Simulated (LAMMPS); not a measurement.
Pressure dependence of BN at 4160 K, from the melt (zinc blende is only the starting cell, before melting).

Computed with classical MD, pair style extep, file BN.extep, run in LAMMPS.

```
P (GPa)                                                state                volume  coordination number of B by N
-------  ---------------------------------------------------  --------------------  -----------------------------
0                                                     liquid  11.13 ± 0.08 Å³/atom       1.94 (counted to 1.98 Å)
2             slow diffusion within 60 ps, borderline liquid   9.18 ± 0.07 Å³/atom       1.94 (counted to 1.98 Å)
5                                                     liquid   8.18 ± 0.03 Å³/atom       1.94 (counted to 1.98 Å)
```

Caution: at ambient pressure real BN sublimes or decomposes before or as it melts, so this liquid is the model's.

Caution (rows 0; 5): a run this short can hold a crystal over, or a liquid under, the potential's own melting point, which these runs don't give.

Caution (rows 2; 5): enthalpy drifts during the constant-pressure average: a transition or slow ageing; fluctuation values are void.

States go by the mean squared displacement: a species diffuses where it passes 1.5 Å², still rises and gives D over 1e-6 cm²/s; a crystal has left its structure where atoms lie 0.35 Å off their sites on average or a cubic box changes its shape by 3 %, or the axial ratios of another lie 8 % off the starting cell's, which the potential's own relaxation can also do.

At 2 GPa the mean squared displacement reaches 5.4 Å² (B) and 5.8 Å² (N) and D is above the limit, but the displacement grows more slowly than linearly in time. The label is borderline and does not show a separate phase between the two liquids.

Errors shown are sampling errors alone.
